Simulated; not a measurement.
Abridged output:

```
Relaxation: its limit of steps is 50 (relax.max_steps)
Pseudopotential: Al, paw, valence charge 3
Pseudopotential: Pt, paw, valence charge 18
Crystal: 8 atoms, lattice volume = 136.998 Å³
Basis set: ecut = 420 eV, 2721 PW (Γ), exchange–correlation on 72×72×72 points (8 copies of the dense FFT grid, shifted against one another)
Bands: 51, of which v1, the nominal top of the filled ones, is band 42 counted from 1 (41 counted from 0)
Symmetry: 12 space group operations
k-points: 76 of 1000 (time reversal used)
Functional: x = pbesol(κ = 0.804, μ = 0.12345679012345678), c = pbesol(β = 0.046)
SCF iter   1: F=—  HF=-51640.022491 eV  |F-HF|=—  |Δ(HF+E_count)|=         —  Δρ=4.13e-3  dr2=9.50e-3  ethr=1.77e-3  ⟨swp⟩=6.9  Hψ=15207  notcnv=0  defer=26
SCF iter   2: F=—  HF=-51640.022240 eV  |F-HF|=—  |Δ(HF+E_count)|=   2.50e-4  Δρ=2.32e-3  dr2=3.49e-3  ethr=1.13e-5  ⟨swp⟩=1.9  Hψ=4757  notcnv=0  defer=80
SCF 1 converged in 8 iterations: F = -51640.021672 eV  dr2 = 4.84e-11
relax step   1: F+E_penalty+E_count = -51640.02167154 eV  Δ(F+E_penalty+E_count) = +0.000e0 eV  max|allowed force component| = 6.882e-2 eV/Å  Δτ_max = 0.0000 Å  (8 SCF iters, accepted)
Crystal: 8 atoms, lattice volume = 136.998 Å³
SCF iter   1: F=—  HF=-51640.028932 eV  |F-HF|=—  |Δ(HF+E_count)|=         —  Δρ=9.58e-4  dr2=7.52e-4  ethr=8.32e-7  ⟨swp⟩=2.1  Hψ=12188  notcnv=0  defer=177
SCF iter   2: F=—  HF=-51640.028817 eV  |F-HF|=—  |Δ(HF+E_count)|=   1.16e-4  Δρ=5.54e-4  dr2=2.72e-4  ethr=8.32e-7  ⟨swp⟩=1.0  Hψ=3699  notcnv=0  defer=177
SCF 2 converged in 6 iterations: F = -51640.028774 eV  dr2 = 4.55e-10
relax step   2: F+E_penalty+E_count = -51640.02877430 eV  Δ(F+E_penalty+E_count) = -7.103e-3 eV  max|allowed force component| = 2.076e-2 eV/Å  Δτ_max = 0.0222 Å  (6 SCF iters, accepted)
Crystal: 8 atoms, lattice volume = 136.998 Å³
SCF iter   1: F=—  HF=-51640.029456 eV  |F-HF|=—  |Δ(HF+E_count)|=         —  Δρ=3.84e-4  dr2=1.36e-4  ethr=1.61e-6  ⟨swp⟩=3.9  Hψ=9539  notcnv=0  defer=177
SCF iter   2: F=—  HF=-51640.029439 eV  |F-HF|=—  |Δ(HF+E_count)|=   1.76e-5  Δρ=2.24e-4  dr2=5.00e-5  ethr=1.62e-7  ⟨swp⟩=1.0  Hψ=4484  notcnv=0  defer=177
SCF 3 converged in 6 iterations: F = -51640.029477 eV  dr2 = 2.31e-10
relax step   3: F+E_penalty+E_count = -51640.02947699 eV  Δ(F+E_penalty+E_count) = -7.027e-4 eV  max|allowed force component| = 6.807e-4 eV/Å  Δτ_max = 0.0096 Å  (6 SCF iters, accepted)
SCF converged after 6 iterations
[...]
Fermi energy:    13.398731 eV
--- Forces (eV/Å), atoms counted from 1 ---
  atom   1  Al    -0.00032001    -0.00032001    -0.00032001
  atom   2  Al     0.00032001     0.00032001    -0.00032001
  atom   3  Al    -0.00032001     0.00032001     0.00032001
  atom   4  Al     0.00032001    -0.00032001     0.00032001
  atom   5  Pt    -0.00068074    -0.00068074    -0.00068074
  atom   6  Pt     0.00068074     0.00068074    -0.00068074
  atom   7  Pt    -0.00068074     0.00068074     0.00068074
  atom   8  Pt     0.00068074    -0.00068074     0.00068074
--- Stress (GPa, compression-positive) ---
      -22.912652      -0.000000       0.000000
       -0.000000     -22.912652      -0.000000
        0.000000       0.000000     -22.912652
  P = ⅓ Tr σ = -22.9127 GPa (-229.127 kbar)
--- Relaxed structure (3 steps of the walk, 3 accepted, 0 SCFs on fresh bases) ---
  atoms:
    - { symbol: Al, position: [0.8405734826494056, 0.8405734826494056, 0.8405734826494056] }
    - { symbol: Al, position: [0.6594265173505943, 0.15942651735059443, 0.34057348264940557] }
    - { symbol: Al, position: [0.34057348264940557, 0.6594265173505943, 0.15942651735059443] }
    - { symbol: Al, position: [0.15942651735059443, 0.34057348264940557, 0.6594265173505943] }
    - { symbol: Pt, position: [0.15496843542694458, 0.15496843542694458, 0.15496843542694458] }
    - { symbol: Pt, position: [0.3450315645730554, 0.8450315645730554, 0.6549684354269445] }
    - { symbol: Pt, position: [0.6549684354269445, 0.3450315645730554, 0.8450315645730554] }
    - { symbol: Pt, position: [0.8450315645730554, 0.6549684354269445, 0.3450315645730554] }
```

Task: What was computed, and what are the main results?

Result: AlPt, 8 atoms in the cell, with PBEsol, PAW, 420 eV (no SOC). The last SCF converged to F = -51640.029477 eV, or -6455.0037 eV per atom, at a pressure of -22.91 GPa. The total energy compares only with runs of the same code, potentials and settings.

The cells carry an imposed strain or load. Whether these cells are dynamically stable was not tested. All final runs are without spin polarisation. The cell was made from AlPt (space group P2_13, No. 198; a cell from a computed database, its experimental status unchecked) by this change: isotropic strain +5.89 %.

Keys are those of the program.
